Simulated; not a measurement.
# HgF2, response to strain

Base system: HgF₂ in the fluorite structure (space group Fm-3m, No. 225; a = 5.5388 Å). Axes: x, y, z lie along the cube axes.

Strains are applied to the cell and any free atomic positions relax.

All numbers come from PBEsol, PAW, 420 eV (no spin-orbit coupling).

Notes on the quantities. energy relative to the base: free energy F; pressure: mean of the normal stresses, compression positive.

```json
[
 {"variant": "base", "band gap": "0.80 eV", "energy relative to the base": "0 meV/atom", "pressure": "0.01 GPa", "volume per atom": "14.16 Å³", "electron mass": "0.27 mₑ (at Γ)"},
 {"variant": "uniaxial strain ε_zz = −3.00 %", "band gap": "0.77 eV", "energy relative to the base": "+6.4 meV/atom", "pressure": "3.32 GPa", "volume per atom": "13.73 Å³", "electron mass": "0.27 mₑ (at Γ)"},
 {"variant": "uniaxial strain ε_zz = −2.50 %", "band gap": "0.77 eV", "energy relative to the base": "+4.4 meV/atom", "pressure": "2.73 GPa", "volume per atom": "13.81 Å³", "electron mass": "0.27 mₑ (at Γ)"},
 {"variant": "uniaxial strain ε_zz = −2.00 %", "band gap": "0.78 eV", "energy relative to the base": "+2.8 meV/atom", "pressure": "2.16 GPa", "volume per atom": "13.88 Å³", "electron mass": "0.27 mₑ (at Γ)"},
 {"variant": "uniaxial strain ε_zz = −1.50 %", "band gap": "0.79 eV", "energy relative to the base": "+1.6 meV/atom", "pressure": "1.60 GPa", "volume per atom": "13.95 Å³", "electron mass": "0.27 mₑ (at Γ)"},
 {"variant": "uniaxial strain ε_zz = −1.00 %", "band gap": "0.79 eV", "energy relative to the base": "+0.7 meV/atom", "pressure": "1.05 GPa", "volume per atom": "14.02 Å³", "electron mass": "0.27 mₑ (at Γ)"},
 {"variant": "uniaxial strain ε_zz = +0.50 %", "band gap": "0.79 eV", "energy relative to the base": "+0.1 meV/atom", "pressure": "-0.49 GPa", "volume per atom": "14.23 Å³", "electron mass": "0.27 mₑ (at Γ)"},
 {"variant": "uniaxial strain ε_zz = +1.00 %", "band gap": "0.78 eV", "energy relative to the base": "+0.6 meV/atom", "pressure": "-0.98 GPa", "volume per atom": "14.30 Å³", "electron mass": "0.26 mₑ (at Γ)"},
 {"variant": "uniaxial strain ε_zz = +2.50 %", "band gap": "0.76 eV", "energy relative to the base": "+4.1 meV/atom", "pressure": "-2.36 GPa", "volume per atom": "14.51 Å³", "electron mass": "0.26 mₑ (at Γ)"},
 {"variant": "uniaxial strain ε_zz = +3.00 %", "band gap": "0.76 eV", "energy relative to the base": "+5.8 meV/atom", "pressure": "-2.79 GPa", "volume per atom": "14.58 Å³", "electron mass": "0.26 mₑ (at Γ)"}
]
```

With Hg present, leaving out spin-orbit coupling can change the band edges. Effective masses come from finite differences of ±0.01 Å⁻¹. Whether these cells are dynamically stable was not tested.
